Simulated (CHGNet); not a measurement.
NiAs-type MnAs

Calculation: the machine-learned potential CHGNet 0.3.0 (trained on PBE and PBE+U data).

Cell (relaxed at this level):

```
CELL_PARAMETERS angstrom
      3.68487     0.00000     0.00000
     -1.84244     3.19120     0.00000
      0.00000     0.00000     5.31506
ATOMIC_POSITIONS crystal
  Mn 0.00000 0.00000 0.00000
  Mn 0.00000 0.00000 0.50000
  As 0.66667 0.33333 0.75000
  As 0.33333 0.66667 0.25000
```

- lattice constant a = 3.685 Å
- lattice parameter c = 5.315 Å

Measured, for comparison: lattice constant a 3.722 Å, lattice parameter c 5.702 Å (room temperature, not corrected to a static lattice; as tabulated in Gonçalves et al. (2011), arXiv:1402.0352). Computed (rounded) less measured: lattice constant a -1.0 %, lattice parameter c -6.8 %. A static lattice is as a rule a little smaller and stiffer than an uncorrected measurement, which can account for part of this.

A machine-learned potential is trained on density-functional data: it inherits that level's misses and adds fitting errors of its own.

Note: elastic tensor is asymmetric by over 3 %: noisy; the model gives imaginary modes for this phase (in the spectrum interpolated from a supercell); this model's volume lies 9 % below that of the starting cell (a measured, published or database cell).
